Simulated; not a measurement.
The reference is CsPbCl$_{3}$ in the cubic perovskite structure (space group Pm-3m, No. 221; a = 5.619 Å). Axes: x, y, z lie along the cube axes.

Method: PBEsol, scalar-relativistic without spin-orbit coupling.

The change: the cell is compressed by 2.33 % along y with no lateral relaxation, atoms relaxed at fixed cell.

Q: Predict the stress tensor and what it implies for the stiffness.

A: Stress of the strained cell less that of the base (GPa, compression positive):
```
   0.20    0.00    0.00
   0.00    1.58    0.00
   0.00    0.00    0.20
```

Then −Δσ_ii/ε with ε = -0.0233 gives secant stiffness values (nonlinear terms included at this strain): C22 ≈ 68 GPa.

Stability against distortions was not tested. Many cubic perovskites are stable only at high temperature; tilts and polar distortions were not tested. This is not the structure that CsPbCl3 has at room temperature and ambient pressure.
